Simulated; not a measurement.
A relaxed cell of amorphous silicon nitride (Si₃₀N₄₀) (2.76 g/cm³) is scaled in volume and its atoms relax again. Computed with PBE, scalar-relativistic without spin-orbit coupling (plane waves to 420 eV, PAW). Sampling: the zone centre alone; Fermi-Dirac width 0.02 eV; no spin polarisation.

It comes from a melt-quench run on a machine-learned potential (CHGNet), relaxed afterwards by DFT. N atoms were pushed apart under 1.9 Å during the dynamics, to hinder bonds among them. The hot cell started wider than the set density and was brought back towards it in steps. It is the lowest in DFT energy of 2 quenches. It is a model cell: composition and starting density were chosen by hand, and all elements were melted together. No dispersion term was used. Its density started from a set value of 2.76 and ended at 2.76 g/cm³. Cooling (nominally 150 K/ps over its main leg) ran many orders faster than in experiment, which tends to leave more defects and strain. A cell of this size samples the disorder only roughly. The volume was held where the preparation left it and the shape relaxed, at a PBE pressure of -5.1 GPa (tension). Stress components on the final sampling reach 5.1 GPa.

Cut-offs for bonds: Si-Si 2.60 Å, Si-N 2.34 Å, N-N 1.70 Å. Two cations that share two anions don't count as bonded, nor two that share one unless they lie closer than Si-Si 2.38 Å.

Unscaled, the mean coordination (metal atoms count anions alone where O, N, F or Cl are present) is Si 4.07, N 3.05.

Q: Give density, energy change, pressure and coordination after each scaling.

A: 
```json
[
 {"volume change": "-9 %", "density (g/cm3)": "3.03", "energy change (meV/atom)": "+6", "pressure (GPa)": "7.5", "coordination Si": "4.10", "coordination N": "3.08"},
 {"volume change": "-3 %", "density (g/cm3)": "2.84", "energy change (meV/atom)": "-7", "pressure (GPa)": "-1.3", "coordination Si": "4.07", "coordination N": "3.05"}
]
```
